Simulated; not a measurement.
Input and output of a self-consistent single point for SiNi (P2_13, 8 atoms in the cell) (unnamed code)

Level of theory: LDA (PW92), PAW files made with PBE (plane waves; the unnamed code).

Input:

Unnamed-code input:
```yaml
# SiNi
crystal:
  lattice:
    - [4.503690, 0.000000, 0.000000]
    - [0.000000, 4.503690, 0.000000]
    - [0.000000, 0.000000, 4.503690]
  atoms:
    - { symbol: Si, position: [0.653170, 0.153170, 0.346830] }
    - { symbol: Si, position: [0.846830, 0.846830, 0.846830] }
    - { symbol: Si, position: [0.153170, 0.346830, 0.653170] }
    - { symbol: Si, position: [0.346830, 0.653170, 0.153170] }
    - { symbol: Ni, position: [0.350500, 0.850500, 0.649500] }
    - { symbol: Ni, position: [0.149500, 0.149500, 0.149500] }
    - { symbol: Ni, position: [0.850500, 0.649500, 0.350500] }
    - { symbol: Ni, position: [0.649500, 0.350500, 0.850500] }
kpoints:
  mp_grid: { grid: [9, 9, 9] }
hamiltonian:
  xc: lda
  pseudopotentials: { paw: { folder: ./paw }, kind: paw }
scf:
  occupations: { method: fermi_dirac, width: 0.1 }
output:
  forces: true
  eigenvalues: true
  stress: true
```

Output, abridged:

```
WARN basis.ecutwfc = 420 eV, the default
WARN dft: RAYON_NUM_THREADS=1 ignored (pool sized by the plan → 1); use --threads N
Pseudopotentials: kind: paw
Pseudopotential: Si, paw, valence charge 4
Pseudopotential: Ni, paw, valence charge 18
Crystal: 8 atoms, lattice volume = 91.349 Å³
Basis set: ecut = 420 eV, 1791 PW (Γ)
Bands: 53, of which v1, the nominal top of the filled ones, is band 44 counted from 1 (43 counted from 0)
Symmetry: 12 space group operations
Space group: P213 (ITA 198), of the structure as read, at distance tolerance 4.5e-5 Å
k-points: 45 of 729 (time reversal used)
PAW frozen core: Si, regenerated for the run's functional, and the local potential with it
PAW frozen core: Ni, regenerated for the run's functional, and the local potential with it
Initial density: superposition of atomic densities (chi_scale 0.1, normalization cell, long waves kept (reshape's long-wave potential 0.00 eV rms))
Initial wavefunctions: pseudopotential atomic-orbital guess
Eigensolver: davidson
Functional: x = slater, c = lda
SCF iter   1: F=—  HF=-25533.966805 eV  |F-HF|=—  |Δ(HF+E_count)|=         —  Δρ=9.69e-2  dr2=9.25e0  ethr=3.10e-3  ⟨swp⟩=7.7  Hψ=9452  notcnv=0
all-band conjugate gradients solve this SCF's bands
preconditioner: auto → Kerker (q_TF=auto, 2.711 Å⁻¹)
SCF iter   2: F=—  HF=-25532.714192 eV  |F-HF|=—  |Δ(HF+E_count)|=    1.25e0  Δρ=3.42e-2  dr2=1.88e0  ethr=3.10e-3  ⟨swp⟩=2.4  Hψ=3830  notcnv=0  defer=27
SCF iter   3: F=—  HF=-25532.193952 eV  |F-HF|=—  |Δ(HF+E_count)|=   5.20e-1  Δρ=1.83e-2  dr2=4.46e-1  ethr=2.13e-3  ⟨swp⟩=3.0  Hψ=3947  notcnv=0  defer=27
SCF iter   4: F=—  HF=-25532.101053 eV  |F-HF|=—  |Δ(HF+E_count)|=   9.29e-2  Δρ=6.38e-3  dr2=2.06e-2  ethr=5.07e-4  ⟨swp⟩=2.9  Hψ=4143  notcnv=0  defer=15
SCF iter   5: F=—  HF=-25532.099137 eV  |F-HF|=—  |Δ(HF+E_count)|=   1.92e-3  Δρ=2.24e-3  dr2=4.11e-3  ethr=2.34e-5  ⟨swp⟩=2.4  Hψ=4178  notcnv=0  defer=14
SCF iter   6: F=—  HF=-25532.099005 eV  |F-HF|=—  |Δ(HF+E_count)|=   1.31e-4  Δρ=6.89e-4  dr2=4.06e-4  ethr=4.67e-6  ⟨swp⟩=1.0  Hψ=2371  notcnv=0  defer=14
SCF iter   7: F=—  HF=-25532.098963 eV  |F-HF|=—  |Δ(HF+E_count)|=   4.28e-5  Δρ=7.72e-5  dr2=4.66e-6  ethr=4.62e-7  ⟨swp⟩=2.7  Hψ=3498  notcnv=0  defer=14
SCF iter   8: F=—  HF=-25532.099079 eV  |F-HF|=—  |Δ(HF+E_count)|=   1.16e-4  Δρ=1.57e-5  dr2=2.06e-7  ethr=5.29e-9  ⟨swp⟩=2.0  Hψ=4173  notcnv=0  defer=14
SCF iter   9: F=-25532.099079 eV  HF=-25532.099079 eV  |F-HF|=2.04e-9  |Δ(HF+E_count)|=   6.55e-8  Δρ=2.10e-6  dr2=3.68e-9  ethr=1.14e-10  ⟨swp⟩=6.9  Hψ=10222  notcnv=0
SCF 1 converged in 9 iterations: F = -25532.099079 eV  dr2 = 3.68e-9
SCF converged after 9 iterations
Free energy (F): -25532.099079 eV
Harris-Foulkes:  -25532.099079 eV  (|F-HF|=2.04e-9)
Internal energy: -25532.004661 eV  (E = F + TS)
E sigma→0 (E₀):  -25532.051870 eV
Entropy (-TS):   -0.094418 eV (-11.802 meV/atom)
Fermi energy:    16.004055 eV
--- Per-component energies (eV) ---
  E_band       = -1207.713857
  E_kinetic    = 1549.119619
  E_local      = -14542.678292  (includes V_loc(G=0)·N_el)
  E_nonlocal   = -360.512710
  E_hartree    = 7671.897441
  E_xc         = -683.242162
  E_vxc        = -788.248647  (∫ρ·V_xc dr)
  E_paw        = -8303.394415  (= ΣΔE_a)
  E_vpaw       = -2409.187292  (= ΣTr[D̂ρ^β])
  E_aug_tail   = 0.004004  (compensation charges beyond the density's cutoff)
  E_ewald      = -10865.271953
  E_core_change = 2.073808  (= ΣΔE_core)
  E_smearing   = -0.094418  (= −TS)
  E_closure    = -0.000000  (closes the sum)
  Σ components = -25532.099079   (vs F -25532.099079, Δ=0.00e0)
--- Forces (eV/Å), atoms counted from 1 ---
  atom   1  Si     0.03578567     0.03578567    -0.03578567
  atom   2  Si    -0.03578567    -0.03578567    -0.03578567
  atom   3  Si     0.03578567    -0.03578567     0.03578567
  atom   4  Si    -0.03578567     0.03578567     0.03578567
  atom   5  Ni     0.02311516     0.02311516    -0.02311516
  atom   6  Ni    -0.02311516    -0.02311516    -0.02311516
  atom   7  Ni     0.02311516    -0.02311516     0.02311516
  atom   8  Ni    -0.02311516     0.02311516     0.02311516
  max |Σ_I F_I| component: 1.46e-16 eV/Å
--- Stress (GPa, compression-positive) ---
       -9.294753       0.000000      -0.000000
        0.000000      -9.294753       0.000000
       -0.000000       0.000000      -9.294753
  P = ⅓ Tr σ = -9.2948 GPa (-92.948 kbar)
  The stress holds the Pulay correction. Without it, at fixed plane waves, as pw.x and ABINIT print it: P = -9.3383 GPa
--- Band table (eV; the first three rows and the last of 45) ---
  k-point 0: bands = ["-87.3322", "-87.3268", "-87.3268", "-87.3268", "-48.2769", "-48.2769", "-48.2769", "-48.2570", "-48.1402", "-48.1402", "-48.1402", "-48.1214", "-48.1214", "-48.1140", "-48.1140", "-48.1140", "1.8670", "7.2547", "7.2547", [...]
  k-point 1: bands = ["-87.3321", "-87.3274", "-87.3268", "-87.3264", "-48.2784", "-48.2770", "-48.2747", "-48.2574", "-48.1430", "-48.1409", "-48.1369", "-48.1212", "-48.1207", "-48.1149", "-48.1145", "-48.1134", "1.9555", "6.5722", "7.3136", [...]
  k-point 2: bands = ["-87.3317", "-87.3281", "-87.3267", "-87.3262", "-48.2793", "-48.2775", "-48.2721", "-48.2587", "-48.1450", "-48.1423", "-48.1331", "-48.1209", "-48.1192", "-48.1159", "-48.1159", "-48.1132", "2.2192", "5.7192", "7.4862", [...]
  k-point 44: bands = ["-87.3286", "-87.3285", "-87.3278", "-87.3277", "-48.2738", "-48.2735", "-48.2710", "-48.2706", "-48.1402", "-48.1398", "-48.1366", "-48.1361", "-48.1138", "-48.1137", "-48.1122", "-48.1121", "5.5326", "5.7480", "6.1708", [...]
```

The run converged in 9 iterations.

The starting cell comes from a database of computed structures (which also holds hypothetical and non-ambient phases and stackings), without a prior relaxation at this level. Spin polarisation is off. With a pressure of about -9 GPa the cell is away from its equilibrium volume at this level. The unnamed code's pressure includes its estimate of the finite-basis (Pulay) stress.
